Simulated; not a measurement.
## Worked sum: formation energy of InSb (NiAs type, P6₃/mmc) from the elements

Subject: the formation energy of InSb (NiAs type, P6₃/mmc) from the elements. Reaction: Sb (R-3m) + In (I4/mmm) → InSb (NiAs type). A negative value means that the right-hand side lies lower. The value is per atom of the solid.

InSb (NiAs type, P6₃/mmc), 4 atoms in the cell; this is a structure built by hand that this text hasn't matched to a measured one. Conventional cell: a = b = 4.1661 Å, c = 7.4450 Å, α = β = 90.00°, γ = 120.00°.

Method: PAW, neutral cells at 0 K with nuclei at rest, on structures from PBE+D3(BJ). The program runs with its default PAW set. Spin-orbit coupling is left out.

Total energies of the cells in eV, at zero smearing width. They compare only within one column; the weights balance every element.

| cell | atoms | weight | PBE+D3(BJ) |
|---|---|---|---|
| InSb (NiAs type) | 4 | +1 | -24166.08745 |
| Sb (R-3m) | 2 | −1 | -12969.90801 |
| In (I4/mmm) | 1 | −2 | -5598.17602 |

PBE+D3(BJ): (-24166.08745) − (-12969.90801) − 2 × (-5598.17602) = 0.173 eV; dividing by 4 atoms gives 0.04 eV/atom.

What follows from the PBE+D3(BJ) value: A formula unit of InSb has 2 atoms, so it forms with 0.0432 × 2 = 0.086 eV, or 8.3 kJ/mol at 96.485 kJ/mol per eV.
